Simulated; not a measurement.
# By hand: formation energy of Cu_Al in Al (fcc, Fm-3m)

We look at the formation energy of Cu_Al in Al (fcc, Fm-3m). Reaction: 11 Al (fcc) + Cu (fcc) → cell A.

A: a supercell of 12 sites of Al (fcc, Fm-3m) with Cu on an Al site (6 Al at 2.63 Å and 6 Cu at 2.86 Å); atoms over 4.5 Å from these centres sit 0.14 Å off their sites on average, so the host itself has distorted; spin state with PBE: run without spin.

The program with PAW potentials; structures come from PBE relaxations, nuclei static, no net charge. The program runs with its PAW set soft_1. Other levels take these structures. Cell A is held at the lattice of pure Al, with only its ions relaxed. The lattices of pure Al and Cu are those relaxed with PBE, so at other levels the solids can be strained, which adds to the spread. A dispersion term (D3(BJ), or D4 for r2SCAN) was computed beside these levels and is taken off wherever the name lacks it. Space groups of crystals are read within 0.01 Å. The cell is small for its defects, so this is an ordered compound on the host's lattice rather than an isolated defect: the cell is a stack of close-packed layers with one atom each, so Cu fills a whole plane. The Al layers next to the Cu plane move towards it and, with the cell's length fixed, the other Al layers are stretched apart. The value holds that strain energy too, which is not small beside the results below; relaxing the cell would lower them. Cell A has symmetry P-3m1 within 0.02 Å and got no random move, so less symmetric positions, which may lie lower, weren't tried.

Total energies of the cells in eV, at zero smearing width. They compare only within one column; the weights balance every element.

```json
[
 {"cell": "A: Al:Cu_Al", "atoms": "12", "weight": "+1", "r2SCAN": "-12575.78566", "PBE+D3(BJ)": "-12542.01332"},
 {"cell": "Al (fcc)", "atoms": "12", "weight": "−11/12", "r2SCAN": "-6484.88064", "PBE+D3(BJ)": "-6454.07382"},
 {"cell": "Cu (fcc)", "atoms": "1", "weight": "−1", "r2SCAN": "-6631.24374", "PBE+D3(BJ)": "-6625.76003"}
]
```

r2SCAN: (-12575.78566) − 11/12 × (-6484.88064) − (-6631.24374) = -0.068 eV.

PBE+D3(BJ): (-12542.01332) − 11/12 × (-6454.07382) − (-6625.76003) = -0.019 eV.
